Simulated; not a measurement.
hexagonal WC (1 0 0) on zinc-blende AlAs (0 0 1) (film strained to the substrate, started from cuts of the bulks and a machine-learned relaxation; slabs Al6As5 and W8C8, which can lie off the formulas)

A periodic stack without vacuum, hexagonal WC (1 0 0) on zinc-blende AlAs (0 0 1) (film strained to the substrate, started from cuts of the bulks and a machine-learned relaxation; slabs Al6As5 and W8C8, which can lie off the formulas): substrate slab Al6As5, film W8C8, surface cells [[1, 0], [1, 1]] and [[-1, 1], [-1, -1]], film strained by -2.0 and +0.6 %, outermost planes Al/Al and C/W as cut, which need not be the usual terminations and can put a slab off its formula.

The start was prepared with a machine-learned potential, and the result is one local minimum, with the in-plane cell held and forces under 0.04 eV/Å; the film can end far from its bulk form.

These are PBE (plane waves to 420 eV, PAW) values and carry that method's errors. Spin–orbit coupling is left out; the runs are not spin-polarised. Its k-point mesh 8×8×1, Fermi–Dirac width 0.05 eV.

```
Property                                                                                                                 Value
-------------------------------------------------------------------------------  ---------------------------------------------
interface area                                                                                                         16.4 Å²
period                                                                                                                 25.43 Å
heights between the nearest atoms of the two slabs at the two interfaces                                       0.69 and 1.85 Å
Al–W contacts across the interfaces within 1.22 times the sum of covalent radii                                 6, mean 2.78 Å
Al–C contacts across the interfaces within 1.22 times the sum of covalent radii                                 4, mean 2.14 Å
As–W contacts across the interfaces within 1.22 times the sum of covalent radii                                 4, mean 2.76 Å
As–C contacts across the interfaces within 1.22 times the sum of covalent radii                                 1, mean 2.13 Å
estimate of the barrier                                                          withheld, since the two interfaces are unlike
slope of the mean potential energy in the substrate                                                             -1.7 MV/cm × e
```

```xyz
27
Lattice="4.0528 -0.0022 0.0244 -0.0007 4.0515 -0.0666 -1.7915 -2.2240 25.4572" Properties=species:S:1:pos:R:3 pbc="T T T"
Al    -0.5520    -0.3485     3.3921
Al     3.1043     2.3362     1.1821
Al    -0.6095    -0.0303     9.1390
Al     1.4335     1.9719     6.2576
Al    -0.6648     0.0378    14.7749
Al     1.4040     2.0459    11.9909
As     0.9544     0.4814     1.0819
As    -0.6007     1.9722     7.6768
As     1.4555    -0.0778     4.8482
As    -0.6309     2.0383    13.3312
As     1.4084    -0.0044    10.5892
W      0.3470     1.0676    17.0204
W      2.3552    -0.9289    17.0648
C     -0.6552     2.0793    15.4580
C      1.3652     0.0538    15.4735
W      1.3335     2.1357    19.5749
W     -0.6931     0.1105    19.5992
C      0.3402    -0.9314    17.9465
C      2.3512     1.0988    17.9245
W      2.3285    -0.8611    22.1702
W      0.3051     1.1634    22.1114
C      1.3299     0.1214    20.4665
C     -0.7007     2.1528    20.4254
W     -0.6291     0.3094    24.6598
W      1.2242    -1.9195    24.6810
C      2.3263     1.1806    23.0208
C      0.3001    -0.8460    23.0441
```
